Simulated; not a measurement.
Defect migration in CaSnF6 (R-3): F vacancy, charge state +1. These are PBE, PAW (plane waves to 420 eV) values and carry that method's errors.

96-site cell at the relaxed PBE lattice, the Γ point alone, smearing 0.01 eV, spin-restricted, no finite-size correction. Static, classical nuclei. The charge state is imposed; whether it is stable for some Fermi level was not computed. Forms of the defect that were not tried may lie lower.

Barriers: single points on a 2×2×2 k-point mesh shifted by half a step along c at the bands' geometries.

Relaxed starting cell (atoms counted from 1):

```
CELL_PARAMETERS angstrom
     11.96568     0.00000     0.00000
     -5.98284    10.36259     0.00000
      0.00000     0.00000    14.80213
ATOMIC_POSITIONS crystal
  Ca 0.99736 0.99477 0.99725
  Ca 0.98998 0.50752 0.99175
  Ca 0.49896 0.99974 0.99890
  Ca 0.50327 0.50243 0.99663
  Sn 0.16047 0.34877 0.15596
  Sn 0.16645 0.83508 0.16709
  Sn 0.66486 0.33264 0.16661
  Sn 0.66549 0.83297 0.16602
  F  0.22864 0.73749 0.24177
  F  0.72441 0.23824 0.24727
  F  0.72953 0.74135 0.24392
  F  0.10924 0.44801 0.08149
  F  0.10567 0.93414 0.09323
  F  0.60547 0.42709 0.08644
  F  0.60163 0.92494 0.08843
  F  0.01943 0.26544 0.24366
  F  0.00934 0.76704 0.24345
  F  0.50149 0.26577 0.23967
  F  0.50746 0.76618 0.24289
  F  0.32586 0.38965 0.10131
  F  0.32490 0.90336 0.09221
  F  0.82685 0.39915 0.09387
  F  0.82336 0.89952 0.08920
  F  0.25901 0.47538 0.25029
  F  0.25619 0.98933 0.24957
  F  0.75153 0.48566 0.24700
  F  0.75630 0.98957 0.24428
  F  0.08434 0.18201 0.09382
  F  0.07450 0.68446 0.08361
  F  0.57690 0.17857 0.08740
  F  0.57405 0.67646 0.08781
  Ca 0.34941 0.15772 0.34599
  Ca 0.33549 0.67110 0.33629
  Ca 0.82885 0.16300 0.33603
  Ca 0.83229 0.66651 0.33339
  Sn 0.00138 0.00078 0.49855
  Sn 0.99929 0.49946 0.49881
  Sn 0.50561 0.99547 0.50719
  Sn 0.49817 0.49680 0.49863
  F  0.06134 0.40490 0.57557
  F  0.06379 0.90641 0.57549
  F  0.55436 0.39129 0.56926
  F  0.54569 0.88229 0.58119
  F  0.46694 0.10981 0.43016
  F  0.43923 0.59731 0.42433
  F  0.94483 0.09753 0.41818
  F  0.93763 0.59371 0.42117
  F  0.33987 0.42978 0.57369
  F  0.34315 0.94083 0.57539
  F  0.84131 0.43373 0.57495
  F  0.84076 0.93511 0.57211
  F  0.16153 0.06914 0.42126
  F  0.15605 0.56334 0.42064
  F  0.66463 0.05273 0.43325
  F  0.65530 0.56285 0.42207
  F  0.09159 0.15409 0.57841
  F  0.09230 0.65460 0.57753
  F  0.60158 0.14328 0.59083
  F  0.59155 0.64579 0.58278
  F  0.40383 0.34755 0.41211
  F  0.40765 0.85238 0.41913
  F  0.90846 0.34539 0.41804
  F  0.91269 0.84815 0.41766
  Ca 0.16540 0.33285 0.66621
  Ca 0.16687 0.83217 0.66686
  Ca 0.66582 0.33257 0.66628
  Ca 0.66731 0.83068 0.66785
  Sn 0.33176 0.16637 0.83312
  Sn 0.33217 0.66538 0.83382
  Sn 0.83319 0.16778 0.83372
  Sn 0.82993 0.66756 0.82853
  F  0.39374 0.07300 0.91139
  F  0.38044 0.56572 0.91888
  F  0.89532 0.07230 0.91103
  F  0.86885 0.55556 0.90646
  F  0.26976 0.26019 0.75561
  F  0.28037 0.76361 0.75126
  F  0.77443 0.26855 0.76007
  F  0.78992 0.77980 0.75303
  F  0.17511 0.10359 0.91116
  F  0.16816 0.60502 0.90338
  F  0.67581 0.10172 0.91024
  F  0.66922 0.61125 0.90078
  F  0.48932 0.23145 0.75657
  F  0.49608 0.72580 0.76493
  F  0.99070 0.23312 0.75756
  F  0.99211 0.72360 0.75906
  F  0.42263 0.32153 0.91292
  F  0.42054 0.81834 0.91469
  F  0.92587 0.31946 0.91682
  F  0.92640 0.81327 0.91513
  F  0.23868 0.01020 0.75529
  F  0.24377 0.51178 0.75367
  F  0.74123 0.01517 0.75229
  F  0.73373 0.51994 0.74428
```
Cell charge +1.

End state 1 differs by these moves (Å; atoms that move under 0.15 Å are left out):

```tsv
atom	element	Δx	Δy	Δz
4	Ca	0.17	0.15	-0.15
5	Sn	-0.06	-0.22	0.31
12	F	0.22	-0.23	0.01
16	F	-0.37	0.11	0.11
20	F	-0.26	-1.43	2.03
24	F	0.02	0.18	-0.28
32	Ca	-0.21	0.07	-0.16
34	Ca	-0.13	-0.06	0.07
42	F	0.00	0.15	0.12
43	F	-0.10	0.19	0.10
44	F	-0.15	-0.17	-0.19
49	F	-0.10	0.17	0.06
50	F	0.02	0.14	0.09
53	F	-0.01	-0.16	-0.10
54	F	-0.12	-0.17	-0.11
57	F	0.08	0.09	-0.15
58	F	-0.10	0.17	-0.26
59	F	-0.07	0.11	-0.10
60	F	0.04	-0.05	0.14
61	F	-0.11	-0.17	0.19
62	F	-0.09	-0.10	0.16
75	F	0.12	0.20	0.10
79	F	0.08	-0.11	-0.17
83	F	0.11	0.24	0.02
87	F	0.11	-0.11	-0.11
91	F	0.11	0.19	-0.23
95	F	0.08	-0.10	0.19
```

Q: Estimate the forward and backward barriers to end state 1 that PBE, PAW returns for this input.

A: forward 0.13 eV, backward 0.13 eV; at the saddle point atom 20 has neighbours Sn at 1.93 Å. The check of the saddle point's order was inconclusive.

End state 2 differs by these moves (Å; atoms that move under 0.15 Å are left out):

```tsv
atom	element	Δx	Δy	Δz
1	Ca	0.00	-0.13	-0.08
2	Ca	0.11	-0.07	0.07
5	Sn	0.09	-0.38	0.00
12	F	0.07	-0.12	0.29
16	F	-0.06	0.19	0.10
20	F	-0.19	0.13	-0.11
24	F	1.01	-2.29	-0.10
28	F	-0.28	-0.21	-0.18
32	Ca	-0.21	0.09	-0.15
33	Ca	-0.06	0.21	0.14
38	Sn	-0.12	0.15	0.00
42	F	0.02	0.15	0.04
43	F	0.02	0.21	-0.09
44	F	-0.27	0.02	0.05
49	F	0.04	0.18	0.23
50	F	0.07	0.13	0.12
54	F	-0.24	0.03	-0.21
57	F	0.13	0.09	-0.12
58	F	0.06	0.21	-0.14
59	F	-0.06	0.12	-0.11
61	F	-0.25	0.05	0.16
73	F	0.14	0.06	-0.11
74	F	0.03	-0.09	-0.11
75	F	0.21	0.03	-0.08
77	F	-0.12	-0.06	0.08
79	F	-0.11	-0.12	0.09
81	F	0.13	-0.04	0.14
83	F	0.18	0.02	0.21
85	F	-0.11	0.03	-0.14
87	F	-0.10	-0.10	-0.22
91	F	0.20	0.00	-0.13
95	F	-0.12	-0.10	0.13
```

Q: Estimate the forward and backward barriers to end state 2 that PBE, PAW returns for this input.

A: forward 0.14 eV, backward 0.14 eV; at the saddle point atom 24 has neighbours Sn at 1.93 Å. The check of the saddle point's order was inconclusive.
